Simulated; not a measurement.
ZnS under a change: biaxial strain +0.42 %, plane normal [111], relaxed out of plane

The parent structure is ZnS in the zinc blende structure (space group F-43m, No. 216; a = 5.4434 Å). Axes: x, y, z lie along the cube axes.

The change: biaxial strain +0.42 %, plane normal [111], relaxed out of plane (Cartesian); in-plane vectors clamped, the third vector and the atoms free.

Level of theory: DFT with PBE, PAW potentials and a 420 eV plane-wave cutoff, without spin-orbit coupling. k-mesh 10×10×10 (Γ-centred); smearing 0.05 eV (Fermi–Dirac).

| quantity | base | changed | shift |
|---|---|---|---|
| volume per atom | 20.16 Å³ | 20.28 Å³ | +0.12 Å³ |
| space group | F-43m (No. 216) | R3m (No. 160) | – |
| shortest interatomic distance | 2.357 Å | 2.358 Å | +0.001 Å |
| energy relative to the base (free energy F) | 0 meV/atom | +0.3 meV/atom | +0.3 meV/atom |
| pressure (mean of the normal stresses, compression positive) | 0.01 GPa | -0.40 GPa | -0.41 GPa |
| band gap | 2.02 eV | 1.97 eV | -0.05 eV |
| gap character | direct at Γ | direct at Γ | – |
| electron mass | 0.17 mₑ (at Γ) | 0.17 mₑ (at Γ) | – |
| hole mass | – | 0.14 mₑ out of plane, 1.6 mₑ in plane (at Γ) | – |
| valence-band top at Γ (three highest levels, from the VBM) | 0.00, 0.00, 0.00 eV | 0.00, -0.03, -0.03 eV | – |
| valley order (the lowest conduction-band minima on the path, energy above the VBM, named in the base's zone) | Γ 2.02 eV; L along ⟨111⟩ 3.26 eV; X along ⟨100⟩ 3.45 eV | Γ 1.97 eV; L along [111] 3.18 eV; L along [1-1-1] 3.24 eV; X along [001] 3.44 eV | – |
| out-of-plane strain | – | -0.24 % | – |
| mean in-plane stress (compression positive) | – | -0.6 GPa | – |

Masses are band curvatures over ±0.01 Å⁻¹ around the edge. No phonon test of stability was made. k-point labels follow each cell's own Brillouin zone.
